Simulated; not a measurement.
```
CELL_PARAMETERS angstrom
      4.04958     0.00000     0.00000
     -2.02479     3.50704     0.00000
      0.00000     0.00000    39.98239
ATOMIC_POSITIONS crystal
  Ga 0.33333 0.66667 0.00035
  As 0.33333 0.66667 0.06272
  Ga 0.66667 0.33333 0.08370
  As 0.66667 0.33333 0.14615
  Ga 0.33333 0.66667 0.16715
  As 0.33333 0.66667 0.22960
  Ga 0.66667 0.33333 0.25060
  As 0.66667 0.33333 0.31305
  Ga 0.33333 0.66667 0.33405
  As 0.33333 0.66667 0.39650
  Ga 0.66667 0.33333 0.41750
  As 0.66667 0.33333 0.47995
  Ga 0.33333 0.66667 0.50094
  As 0.33333 0.66667 0.56339
  Ga 0.66667 0.33333 0.58438
  As 0.66667 0.33333 0.64681
  Ga 0.33333 0.66667 0.66786
  As 0.33333 0.66667 0.73029
  Al 0.66667 0.33333 0.75089
  As 0.66667 0.33333 0.81317
  Al 0.33333 0.66667 0.83395
  As 0.33333 0.66667 0.89619
  Al 0.66667 0.33333 0.91689
  As 0.66667 0.33333 0.97918
```

Method: PBE (plane waves to 420 eV, PAW). Scalar-relativistic, without spin–orbit coupling; PBE gaps are too small against experiment. Its k-point mesh 9×9×1, Fermi–Dirac width 0.01 eV.

Q: This cell holds two materials in layers. Name them, and give its gap.

A: A (0001) superlattice of 9 layers of GaAs and 3 of AlAs (both in the wurtzite type), in-plane lattice that of GaAs; the cell holds Ga9As12Al3 (GaAs and AlAs held in this type, which need not be the stable form).
The PBE gap of the superlattice over the mesh and listed points off it comes out as 0.40 eV.
